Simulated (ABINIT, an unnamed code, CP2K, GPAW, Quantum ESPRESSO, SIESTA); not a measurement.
# One structure in several programs: SnSeS (P1, 3 atoms in the cell)

Self-consistent single point, at a second geometry (atoms moved at random). First geometry:

```
SnSeS
1.0
    3.82713     0.00000     0.00000
   -1.91357     3.31439     0.00000
    0.00000     0.00000     6.47731
Sn Se S
1 1 1
Direct
  0.33333   0.66667   0.00765
  0.00000   0.00000   0.75771
  0.66667   0.33333   0.23464
```

Second geometry:
```
CELL_PARAMETERS angstrom
      3.82713     0.00000     0.00000
     -1.91357     3.31439     0.00000
      0.00000     0.00000     6.47731
ATOMIC_POSITIONS crystal
  Sn 0.33501 0.67504 0.01253
  Se 0.01366 0.00080 0.75857
  S  0.65133 0.32416 0.22890
```

Shared settings, as the unnamed code writes them: kpoints.mp_grid.grid = 8 8 4; scf.occupations.method = fixed. Potentials and cutoffs stand in the table.

```csv
code,model,ΔF from the first geometry (meV/atom),pressure (GPa),largest force (eV/Å),gap on the mesh (eV),cutoff
SIESTA,"LDA PW92, numerical atomic orbitals DZP, PseudoDojo LDA standard norm-conserving potentials (rewritten from UPF to PSML)",8.5,-3.48,0.561,0.527,grid 400 Ry
ABINIT,"LDA (PW92), PAW (JTH v2.0 LDA PAW)",4.4,-4.43,0.757,0.486,571 eV
unnamed code,"LDA (PW92), PAW files made with PBE",4.6,-4.47,0.759,0.492,default
GPAW,"LDA (Perdew-Wang 92), GPAW PAW datasets LDA (gpaw-data 1.0.1)",4.2,-4.66,0.761,0.498,600 eV
CP2K,"LDA (Pade form), GPW, DZVP-MOLOPT-SR-GTH basis, GTH-PADE potentials (GTH_POTENTIALS)",6.2,-4.47,0.861,0.487,grid 400 Ry
Quantum ESPRESSO,"LDA (PZ), GBRV 1.5 ultrasoft (LDA) pseudopotentials",4.8,-4.44,0.760,0.484,40 Ry
```

Size of the force on each atom (eV/Å): Sizes of forces hide their directions.

| code | Sn1 | Se2 | S3 |
|---|---|---|---|
| SIESTA | 0.561 | 0.285 | 0.499 |
| ABINIT | 0.757 | 0.688 | 0.227 |
| unnamed code | 0.759 | 0.693 | 0.225 |
| GPAW | 0.761 | 0.716 | 0.216 |
| CP2K | 0.861 | 0.740 | 0.247 |
| Quantum ESPRESSO | 0.760 | 0.679 | 0.231 |

Gaps are read on the mesh.

The spread over the programs that give each value: ΔF from the first geometry within 4.3 meV/atom; pressure within 1.18 GPa; largest force within 0.300 eV/Å; gap on the mesh within 0.043 eV.

SIESTA and CP2K use small atom-centred bases, whose incompleteness enters pressures, forces and empty levels differently from a plane-wave cutoff. The unnamed code's pressure is given at a fixed set of plane waves, as the other plane-wave codes print theirs. The same LDA comes in different parametrisations, which differ slightly. In the force vectors, SIESTA (by 0.631) and CP2K (by 0.108) lie more than 0.08 eV/Å from the median of the plane-wave programs. SIESTA's difference is nearly as large as the forces themselves, so its forces here aren't reliable. Nor is its ΔF (8.5 meV/atom, against 4.2 to 4.8 in the plane-wave programs), which sets most of the spread in ΔF. Its real-space grid (400 Ry) may be too coarse for these potentials, besides the small basis; no finer grid was tried.

The starting cell comes from a database of computed structures (which also holds hypothetical and non-ambient phases and stackings), without a prior relaxation at this level. Its lattice was rescaled by a random factor within 2.5 % of one. For this run, on top of that: atoms moved at random.

Keys are those of the unnamed code.
